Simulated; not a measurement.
This input is the reference run, TaSe in the rock salt structure (space group Fm-3m, No. 225), at PBEsol (PAW, no spin-orbit coupling):

Input:
```yaml
crystal:
  lattice:
    - [0, 2.6183735753, 2.6183735753]
    - [2.6183735753, 0, 2.6183735753]
    - [2.6183735753, 2.6183735753, 0]
  atoms:
    - { symbol: Se, position: [0, 0, 0] }
    - { symbol: Ta, position: [0.5, 0.5, 0.5] }
basis: { ecutwfc: 420, ecutrho_ratio: 4, xc_grid: 2, fft_grid_basis: typed }
kpoints: { mp_grid: { grid: [15, 15, 15] } }
hamiltonian:
  xc: pbesol
  dispersion: none
  pseudopotentials: { kind: paw }
scf: { occupations: { method: fermi_dirac, width: 0.05 }, convergence: { dr2_threshold: 0.0000000002 } }
output: { forces: true, stress: true }
checkpoint: { write: state.ck, write_every: 1000 }
```

Write the input for this change: a single point with PBEsol, noncollinear with spin-orbit coupling.


Input:
```yaml
crystal:
  lattice:
    - [0, 2.6183735753, 2.6183735753]
    - [2.6183735753, 0, 2.6183735753]
    - [2.6183735753, 2.6183735753, 0]
  atoms:
    - { symbol: Se, position: [0, 0, 0], spin: 0 }
    - { symbol: Ta, position: [0.5, 0.5, 0.5], spin: 0 }
basis: { ecutwfc: 420, ecutrho_ratio: 4, xc_grid: 2, fft_grid_basis: typed }
kpoints: { mp_grid: { grid: [15, 15, 15] } }
hamiltonian:
  xc: pbesol
  dispersion: none
  pseudopotentials: { kind: paw }
magnetization: { noncollinear: true, spin_orbit: true }
scf: { occupations: { method: fermi_dirac, width: 0.05 }, convergence: { dr2_threshold: 0.0000000002 } }
output: { forces: true, stress: true }
checkpoint: { write: state.ck, write_every: 1000 }
```
This is the input that was run; other choices of cell and start are equally valid.

Some levels are single points on a geometry relaxed with another level. Differences between runs with and without spin-orbit coupling are approximate. Swap products start from the parent's structure and symmetry; they can be hypothetical, and stability was not tested. Run without spin polarisation: TaSe (odd electron count).
